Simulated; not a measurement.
# ScSnCN (model structure, started from the AlSiCN type, P3m1, No. 156, 4 atoms in the cell): band gap by level of theory

No measured value is used here.

| level (code) | value (eV) | cell (Å³/atom) |
|---|---|---|
| LDA | 2.04 | 14.56 |
| PBE+SOC | 1.94 (direct) | 14.96 |
| PBEsol+SOC | 1.91 (direct) | 14.96 |
| r²SCAN+SOC | 2.23 (direct) | 14.96 |
| dielectric-dependent PBEsol hybrid | 2.66 | 14.96 |
| HSE06+SOC | 2.81 (direct) | 14.96 |
| PBE0 | 3.51 | 14.96 |

Computed values are for a static lattice. Spin–orbit coupling is included only where a level's name says +SOC; with heavier elements it mostly lowers gaps and can invert bands.  The dielectric-dependent PBEsol hybrid took an exact-exchange fraction of 0.120 (1/ε∞ as computed). HSE06+SOC: the gap is read on the k mesh or supercell of the run alone and can be too large. Values are at the PBEsol cell; LDA at the level's own equilibrium cell. Cutoffs and k meshes differ between the levels. The program's density-functional and Hartree–Fock values are scalar-relativistic unless marked +SOC, with PAW data made under PBE.

A model structure was made by putting elements into a prototype or built by hand; it is no filed structure, need not be a known phase, and can be a saddle point held by its symmetry.

The program is an electronic-structure code.
